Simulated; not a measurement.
The parent structure is GaCuSe$_{2}$ in the chalcopyrite structure (space group I-42d, No. 122; a = 5.508 Å, c = 10.962 Å). Axes: x, y, z lie along a, b, c of the conventional cell.

Computed with LDA, PAW, 420 eV (no spin-orbit coupling).

Perturbation: tensor shear ε_xz = +0.40 % (engineering shear γ = 0.0080); the atoms relax in the strained cell.

Task: Predict the stress tensor and what it implies for the stiffness.

Result: Stress of the strained cell less that of the base (GPa, compression positive):
```
   0.00    0.00   -0.38
   0.00    0.00    0.00
  -0.38    0.00    0.00
```

Then −Δσ/γ with γ = 2ε = 0.0080 gives relaxed-ion elastic constants: C55 ≈ 47 GPa.

No phonon test of stability was made. The final runs are not spin-polarised.
